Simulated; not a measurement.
A structure of TiTe2 on TiTe2 (TiTe2 octahedral (1T)) off equilibrium:

```xyz
42
Lattice="9.7301 0.0000 0.0000 -4.8651 8.4265 0.0000 0.0000 0.0000 27.5480" Properties=species:S:1:pos:R:3 pbc="T T T"
Te     2.0850     0.4013     9.0000
Te     1.3900     4.0126     9.0000
Te     0.6950     7.6240     9.0000
Te     4.8651     2.8088     9.0000
Te     4.1700     6.4202     9.0000
Te     8.3401     1.6051     9.0000
Te    -2.0850     5.2164     9.0000
Ti     0.0000     0.0000    10.5746
Ti    -0.6950     3.6114    10.5746
Ti    -1.3900     7.2227    10.5746
Ti     2.7800     2.4076    10.5746
Ti     2.0850     6.0189    10.5746
Ti     6.2551     1.2038    10.5746
Ti     5.5601     4.8152    10.5746
Te     0.6950     2.0063    12.1492
Te     0.0000     5.6177    12.1492
Te     4.1700     0.8025    12.1492
Te     3.4750     4.4139    12.1492
Te     2.7800     8.0253    12.1492
Te     6.9501     3.2101    12.1492
Te    -3.4750     6.8215    12.1492
Te     0.0000     5.6177    15.3992
Te    -2.7800     8.0253    15.3992
Te     2.7800     3.2101    15.3992
Te     3.4750     6.8215    15.3992
Te     5.5601     0.8025    15.3992
Te     6.2551     4.4139    15.3992
Te    -0.6950     2.0063    15.3992
Ti    -2.0850     6.0189    16.9738
Ti     0.0000     0.0000    16.9738
Ti     0.6950     3.6114    16.9738
Ti     1.3900     7.2227    16.9738
Ti     3.4750     1.2038    16.9738
Ti     4.1700     4.8152    16.9738
Ti     6.9501     2.4076    16.9738
Te    -0.6950     7.6240    18.5484
Te     1.3900     1.6051    18.5484
Te     2.0850     5.2164    18.5484
Te     7.6451     0.4013    18.5484
Te     4.8651     2.8088    18.5484
Te     5.5601     6.4202    18.5484
Te    -1.3900     4.0126    18.5484
```

These are PBE+D3(BJ) (plane waves to 420 eV, PAW) values and carry that method's errors. No spin–orbit coupling; the runs are not spin-polarised. Its k-point mesh 4×4×1, Fermi–Dirac width 0.05 eV. A dipole correction is on.

Task: What forces act on the atoms (eV/Å, in the order given)?

Result: 
```
atom      Fx      Fy      Fz
----  ------  ------  ------
Te1    0.004  -0.016  -1.928
Te2    0.013  -0.022  -1.886
Te3    0.013   0.022  -1.886
Te4    0.000   0.000  -1.889
Te5   -0.016   0.004  -1.928
Te6    0.011   0.012  -1.928
Te7   -0.025   0.000  -1.886
Ti8    0.000   0.000   0.266
Ti9   -0.012  -0.019   0.257
Ti10  -0.010   0.020   0.257
Ti11  -0.004   0.010   0.135
Ti12   0.022  -0.001   0.257
Ti13  -0.006  -0.008   0.135
Ti14   0.010  -0.001   0.135
Te15   0.107  -0.044   1.722
Te16   0.000   0.000   1.190
Te17  -0.087   0.009   1.681
Te18   0.051   0.071   1.681
Te19  -0.015   0.114   1.722
Te20   0.036  -0.080   1.681
Te21  -0.092  -0.070   1.722
Te22   0.000   0.000  -1.190
Te23   0.015   0.114  -1.722
Te24  -0.036  -0.080  -1.681
Te25   0.092  -0.070  -1.722
Te26   0.087   0.009  -1.681
Te27  -0.051   0.071  -1.681
Te28  -0.107  -0.044  -1.722
Ti29  -0.022  -0.001  -0.257
Ti30   0.000   0.000  -0.266
Ti31   0.012  -0.019  -0.257
Ti32   0.010   0.020  -0.257
Ti33   0.006  -0.008  -0.135
Ti34  -0.010  -0.001  -0.135
Ti35   0.004   0.010  -0.135
Te36  -0.013   0.022   1.886
Te37  -0.011   0.012   1.928
Te38   0.025   0.000   1.886
Te39  -0.004  -0.016   1.928
Te40   0.000   0.000   1.889
Te41   0.016   0.004   1.928
Te42  -0.013  -0.022   1.886
```
